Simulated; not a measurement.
The structure below was relaxed with DFT with r2SCAN, PAW potentials and a 500 eV plane-wave cutoff, no SOC, at pressure −1 GPa.

```
CELL_PARAMETERS angstrom
      4.78534     0.00000     0.00000
     -2.39267     4.14422     0.00000
      0.00000     0.00000     6.57153
ATOMIC_POSITIONS crystal
  Ta 0.50000 0.00000 0.00000
  Ta 0.50000 0.50000 0.33333
  Ta 0.00000 0.50000 0.66667
  Si 0.15838 0.31676 0.00000
  Si 0.84162 0.15838 0.33333
  Si 0.68324 0.84162 0.66667
  Si 0.84162 0.68324 0.00000
  Si 0.15838 0.84162 0.33333
  Si 0.31676 0.15838 0.66667
```

Problem. Find the space group and the Wyckoff positions.

Solution. Space group P6₂22 (No. 180); a = b = 4.7853 Å, c = 6.5715 Å, α = β = 90.00°, γ = 120.00°

```
atom  site  symmetry       x       y       z
----  ----  --------  ------  ------  ------
Ta      3c       222  0.5000  0.0000  0.0000
Si      6i       ..2  0.1584  0.3168  0.0000
```

Problem. Describe the coordination.

Solution. The crystal has 9 atoms in its conventional cell. Conventional cell: a = 4.785 Å, b = 4.785 Å, c = 6.572 Å, α = 90.00°, β = 90.00°, γ = 120.00°. Ta has 10 Si at 2.609–2.831 Å and 4 Ta at 3.244 Å. Si has 5 Ta at 2.609–2.831 Å and also Si neighbours, the nearest two at 2.554 Å, closer than any Ta. (Neighbours: up to the widest gap in distance over summed covalent radii, below 1.35, at either atom; far metal-metal contacts and the longer Si-Si contacts left out.)

Load acts through the strain it causes; cell and atoms are relaxed under it. No phonon test of stability was made. All final runs are without spin polarisation. The cell was made from TaSi$_{2}$ (space group P6_222, No. 180) by this change: pressure −1 GPa.
